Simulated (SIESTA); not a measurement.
Short convergence ladders for CoO (R3m, 4 atoms in the cell)

```xyz
4
Lattice="4.2387 2.1193 2.1193 2.1193 4.2387 2.1193 2.1193 2.1193 4.2387" Properties=species:S:1:pos:R:3 pbc="T T T"
Co     0.0289     0.0289     0.0289
Co     4.2387     4.2387     4.2387
O      2.1193     2.1193     2.1193
O      6.3580     6.3580     6.3580
```
Moments meant for the start (each program seeds them in its own way; μB, in the order of the atoms Co Co O O): 3.0 -3.0 0.0 0.0.

Base method: SIESTA with GGA PBE, numerical atomic orbitals DZP, PseudoDojo PBE standard norm-conserving potentials (rewritten from UPF to PSML).

Base settings: XC.functional = GGA; XC.authors = PBE; potentials = PseudoDojo PBE standard; PAO.BasisSize = DZP; PAO.EnergyShift = 0.01 Ry; MeshCutoff = 350 Ry; kgrid.MonkhorstPack = 4 4 4; OccupationFunction = FD; ElectronicTemperature = 580.23 K; Spin = polarized.

Core times come from one kind of shared machine, to one figure; runs under 30 s give none.

**Shifted k-point meshes**

Only quantities that move along the ladder and can be compared are tabulated.

```tsv
kgrid.MonkhorstPack	free energy less the last step's (meV/atom)	pressure (GPa)	largest difference of a force vector from the last step's (eV/Å)	core time / last (rough)
2 2 2 shifted by 0.5 0.5 0.5	27.45	-9.17	0.176	0.5
4 4 4 shifted by 0.5 0.5 0.5	5.54	-5.78	0.025	0.5
6 6 6 shifted by 0.5 0.5 0.5	0.99	-6.03	0.004	0.6
7 7 7 shifted by 0.5 0.5 0.5	0.00	-6.07	0.000	1
```

Coarsest kgrid.MonkhorstPack that holds the free energy within 2 meV/atom of the last step, with all finer ones: 6 6 6 shifted by 0.5 0.5 0.5; the step before is off by 5.5 meV/atom.

Coarsest kgrid.MonkhorstPack that holds the forces within 0.02 eV/Å of the last step, with all finer ones: 6 6 6 shifted by 0.5 0.5 0.5; the step before is off by 0.025 eV/Å.

Coarsest kgrid.MonkhorstPack that holds the pressure within 0.1 GPa of the last step, with all finer ones: 6 6 6 shifted by 0.5 0.5 0.5; the step before is off by 0.29 GPa.

**The k-point mesh**

Only quantities that move along the ladder and can be compared are tabulated.

| kgrid.MonkhorstPack | free energy less the last step's (meV/atom) | pressure (GPa) | largest difference of a force vector from the last step's (eV/Å) | core time / last (rough) |
|---|---|---|---|---|
| 2 2 2 | 54.13 | -8.38 | 0.167 | 0.5 |
| 3 3 3 | 18.30 | -5.64 | 0.008 | 0.6 |
| 4 4 4 | 5.57 | -5.78 | 0.025 | 0.8 |
| 7 7 7 | 0.00 | -6.07 | 0.000 | 1 |

Coarsest kgrid.MonkhorstPack that holds the pressure within 1 GPa of the last step, with all finer ones: 3 3 3; the step before is off by 2.3 GPa.

Coarsest kgrid.MonkhorstPack that holds the free energy within 5 meV/atom: not settled: the last two steps still differ by 5.6 meV/atom, over half the tolerance, so the ladder does not show it.

Coarsest kgrid.MonkhorstPack that holds the forces within 0.02 eV/Å: not settled: the last two steps still differ by 0.025 eV/Å, over half the tolerance, so the ladder does not show it.

On the base run: the starting cell has typed, rounded lattice constants, without a prior relaxation at this level. Its lattice was rescaled by up to half a per cent. One atom was moved a little off its site on purpose. The magnetic order is the one reached from the typed start; others were not searched systematically. Values carry the incompleteness of an atom-centred basis. In the base run, with a pressure of about -6 GPa the cell is away from its equilibrium volume at this level. PBE without a Hubbard U leaves this cell without a gap, whereas real CoO is an insulator, so the k-point convergence shown is that of a metallic state. For such a state the base mesh is coarse (it stands for a supercell whose shortest vector is 12 Å).
